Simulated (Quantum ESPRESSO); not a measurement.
Short convergence ladders for Ge (Imma, 2 atoms in the cell)

```yaml
crystal:
  lattice:
    - [2.50838, 2.66412, 1.44413]
    - [-2.50838, 2.66412, 1.44413]
    - [-2.50838, -2.66412, 1.44413]
  atoms:
    - { symbol: Ge, position: [0.95325, 0.75000, 0.20325] }
    - { symbol: Ge, position: [0.06406, 0.25000, 0.81406] }
```

Base method: PBE, PSlibrary PAW (PBE) pseudopotentials (plane waves; Quantum ESPRESSO 7.5).

Base settings: ecutwfc = 30 Ry; ecutrho = 180 Ry; occupations = smearing; smearing = fd; degauss = 0.0073499 Ry; potentials = {Ge: Ge.pbe-n-kjpaw_psl.1.0.0.UPF}; K_POINTS = automatic 6 6 6 0 0 0; conv_thr = 1e-09 Ry.

The count of work is k-points × plane waves × bands × iterations; it is no time. Core times come from one kind of shared machine, to one figure; runs under 30 s give none.

**The cutoff for other potential files**

Level: DFT, PBE, plane waves, PSlibrary ultrasoft (PBE) pseudopotentials.

In this ladder: pseudopotentials = {Ge: Ge.pbe-n-rrkjus_psl.1.0.0.UPF}. Moved along: ecutrho.

The second cell is the first with its lattice scaled by 0.98.

The mesh stays at the base's, so the ladder's end is converged at best in this setting alone.

Only quantities that move along the ladder and can be compared are tabulated.

| ecutwfc | free energy less the last step's (meV/atom) | energy of the compressed cell less the first (meV/atom) | pressure (GPa) | count of work / last |
|---|---|---|---|---|
| 13.5 Ry | 48.85 | 27.41 | 0.47 | 0.11 |
| 16.5 Ry | 30.80 | 25.39 | 0.92 | 0.15 |
| 21 Ry | 15.56 | 23.55 | 0.62 | 0.21 |
| 26 Ry | 5.24 | 22.15 | 0.56 | 0.29 |
| 30 Ry | 2.09 | 21.80 | 0.66 | 0.36 |
| 36 Ry | 1.23 | 21.68 | 0.69 | 0.46 |
| 45 Ry | 0.49 | 21.64 | 0.68 | 0.65 |
| 60 Ry | 0.00 | 21.63 | 0.69 | 1.0 |

State of the free energy at the end of the ladder: still drifting one way, by 1.2 meV/atom over the last two steps, so the last step is no safe reference.

Coarsest ecutwfc that holds the energy of the compressed cell less the first within 0.2 meV/atom of the last step, with all finer ones: 30 Ry, at 0.36 of the last step's count of work; the step before is off by 0.53 meV/atom.

Coarsest ecutwfc that holds the pressure within 0.05 GPa of the last step, with all finer ones: 30 Ry, at 0.36 of the last step's count of work; the step before is off by 0.13 GPa.

The energy difference between the two cells stays within 1 meV/atom of the last step's from 26 Ry on, the total only from 45 Ry on: much of the error is common to both cells and cancels.

**The relaxed cell against the cutoff**

On Ge (Imma, 2 atoms in the cell): atoms on their sites.

In this ladder: calculation = vc-relax; tprnfor = default; tstress = default. Moved along: ecutrho.

The mesh stays at the base's, so the ladder's end is converged at best in this setting alone.

Only quantities that move along the ladder and can be compared are tabulated.

| ecutwfc | relaxed volume (Å³/atom) | relaxation steps | core time / last (rough) |
|---|---|---|---|
| 15 Ry | 19.483 | 14 | – |
| 18 Ry | 19.472 | 14 | 0.3 |
| 21 Ry | 19.415 | 14 | 0.3 |
| 26 Ry | 19.402 | 14 | 0.4 |
| 30 Ry | 19.427 | 14 | 0.5 |
| 36 Ry | 19.438 | 14 | 0.5 |
| 45 Ry | 19.434 | 14 | 0.6 |
| 60 Ry | 19.438 | 14 | 1 |

Coarsest ecutwfc that holds the relaxed volume within 0.019 Å³/atom of the last step, with all finer ones: 30 Ry; the step before is off by 0.037 Å³/atom.

At the lowest cutoff the cell relaxes to a volume 0.2 % larger than at the highest.

On the base run: the starting cell comes from a database of computed structures (which also holds hypothetical and non-ambient phases and stackings), without a prior relaxation at this level. Its lattice was rescaled by up to half a per cent. One atom was moved a little off its site on purpose. Without a gap this mesh is coarse (it stands for a supercell whose shortest vector is 17 Å).
